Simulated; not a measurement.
We consider antifluorite Li₂Te, described by PBE-D3(BJ) (PAW).

Numerical settings: plane-wave cutoff 520 eV, 10×10×10 k mesh, Fermi–Dirac smearing 0.01 eV, scalar-relativistic PAW data made under PBE.

Cell (relaxed at this level):

```cif
data_Li8Te4
_chemical_formula_sum 'Li8 Te4'
_space_group_name_H-M_alt 'Fm-3m'
_space_group_IT_number 225
_space_group_name_Hall '-F 4 2 3'
_cell_length_a 6.34954
_cell_length_b 6.34954
_cell_length_c 6.34954
_cell_angle_alpha 90.000
_cell_angle_beta 90.000
_cell_angle_gamma 90.000
loop_
_atom_site_label
_atom_site_type_symbol
_atom_site_symmetry_multiplicity
_atom_site_Wyckoff_symbol
_atom_site_fract_x
_atom_site_fract_y
_atom_site_fract_z
_atom_site_occupancy
Li1 Li 8 c 0.25000 0.25000 0.25000 1
Te1 Te 4 a 0.00000 0.00000 0.00000 1
```
(The calculation used a cell of 3 atoms; values per cell refer to that cell.)

Task: Predict the bulk modulus B0, band gap, smallest direct gap on the k points sampled and pressure derivative B′ of the bulk modulus.

Result: 
- bulk modulus B0 = 30.1 GPa
- band gap = 2.40 eV
- smallest direct gap on the k points sampled = 3.46 eV
- pressure derivative B′ of the bulk modulus = 3.9

Spin–orbit coupling is not included; with these elements it can move the gap by several tenths of an eV or more.

Static lattice: no zero-point or thermal effects.
